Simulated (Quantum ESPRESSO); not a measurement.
A self-consistent single point of Li2O (Fm-3m, 3 atoms in the cell) with Quantum ESPRESSO.

Computed with PW91, SSSP 1.1.2 efficiency (PBE) pseudopotentials (plane waves; Quantum ESPRESSO 7.5).

```
CELL_PARAMETERS angstrom
      0.00000     2.27264     2.27264
      2.27264     0.00000     2.27264
      2.27264     2.27264     0.00000
ATOMIC_POSITIONS crystal
  Li 0.75000 0.75000 0.75000
  Li 0.25000 0.25000 0.25000
  O  0.00000 0.00000 0.00000
```

Reference input (self-consistent single point, DFT, LDA (PZ), plane waves, GBRV 1.5 ultrasoft (LDA) pseudopotentials): ecutwfc = 40 Ry; ecutrho = 200 Ry; occupations = smearing; smearing = gauss; degauss = 0.00147 Ry; potentials = {Li: li_lda_v1.4.uspp.F.UPF, O: o_lda_v1.2.uspp.F.UPF}; K_POINTS = automatic 6 6 6 0 0 0; conv_thr = 1e-10 Ry. This run's input differs from it in these lines:

```diff
@@ -12,4 +12,4 @@
     ntyp = 2
-    ecutwfc = 40
-    ecutrho = 200
+    ecutwfc = 55
+    ecutrho = 440
     occupations = 'smearing'
@@ -17,2 +17,3 @@
     degauss = 0.00147
+    input_dft = 'pw91'
 /
@@ -22,4 +23,4 @@
 ATOMIC_SPECIES
-Li     6.9400  li_lda_v1.4.uspp.F.UPF
-O     15.9990  o_lda_v1.2.uspp.F.UPF
+Li     6.9400  li_pbe_v1.4.uspp.F.UPF
+O     15.9990  O.pbe-n-kjpaw_psl.0.1.UPF
 ATOMIC_POSITIONS {crystal}
```

Log, with long lists cut:

```
     Self-consistent Calculation

     iteration #  1     ecut=    55.00 Ry     beta= 0.70

     Threshold (ethr) on eigenvalues was too large:
     Diagonalizing with lowered threshold

     total energy              =     -71.01762137 Ry
     estimated scf accuracy    <       0.09872335 Ry

     iteration #  2     ecut=    55.00 Ry     beta= 0.70

     total energy              =     -71.01776727 Ry
     estimated scf accuracy    <       0.02005186 Ry

     iteration #  3     ecut=    55.00 Ry     beta= 0.70

     total energy              =     -71.02323974 Ry
     estimated scf accuracy    <       0.01230541 Ry

   [... 7 blocks of this kind left out ...]

     iteration # 11     ecut=    55.00 Ry     beta= 0.70

     total energy              =     -71.02553468 Ry
     estimated scf accuracy    <          7.5E-09 Ry

     iteration # 12     ecut=    55.00 Ry     beta= 0.70
     End of self-consistent calculation

     the Fermi energy is     3.9640 ev

!    total energy              =     -71.02553468 Ry
     estimated scf accuracy    <          1.3E-11 Ry
     smearing contrib. (-TS)   =      -0.00000000 Ry
     internal energy E=F+TS    =     -71.02553468 Ry

     convergence has been achieved in  12 iterations

     Forces acting on atoms (cartesian axes, Ry/au):

     atom    1 type  1   force =     0.00000000    0.00000000    0.00000000
   [... zero for the other atoms too ...]

     Total force =     0.000000     Total SCF correction =     0.000000

          total   stress  (Ry/bohr**3)                   (kbar)     P=       42.58
   0.00028943  -0.00000000  -0.00000000           42.58       -0.00       -0.00
  -0.00000000   0.00028943  -0.00000000           -0.00       42.58       -0.00
  -0.00000000  -0.00000000   0.00028943           -0.00       -0.00       42.58

   JOB DONE.
```

The run converged in 12 iterations. Against the reference run the pressure goes from -2.69 to 4.26 GPa and the gap on the mesh goes from 4.904 to 5.120 eV.

The starting cell comes from a database of computed structures (which also holds hypothetical and non-ambient phases and stackings), without a prior relaxation at this level. Its lattice was rescaled by a random factor within 2.5 % of one. With a pressure of about 4 GPa the cell is away from its equilibrium volume at this level.
